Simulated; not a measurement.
Consider GaN in the zinc blende structure (space group F-43m, No. 216; a = 4.498 Å). Axes: x, y, z lie along the cube axes.

The values are results of PBEsol, no spin-orbit coupling, not measurements.

It is then changed as follows: a pure shear with ε_xy = ε_yx = 0.0143, atoms relaxed at fixed cell.

Predict the stress tensor and what it implies for the stiffness.

Stress of the strained cell less that of the base (GPa, compression positive):
```
   0.07   -4.34    0.00
  -4.34    0.07    0.00
   0.00    0.00   -0.01
```

Then −Δσ/γ with γ = 2ε = 0.0286 gives secant stiffness values (nonlinear terms included at this strain): C66 ≈ 152 GPa.

As a check, the harmonic strain energy −½ V₀ Δσ:ε is 4.4 meV/atom; the computed energy rise is 4.4 meV/atom.

No phonon test of stability was made. This is not the structure that GaN has at room temperature and ambient pressure.
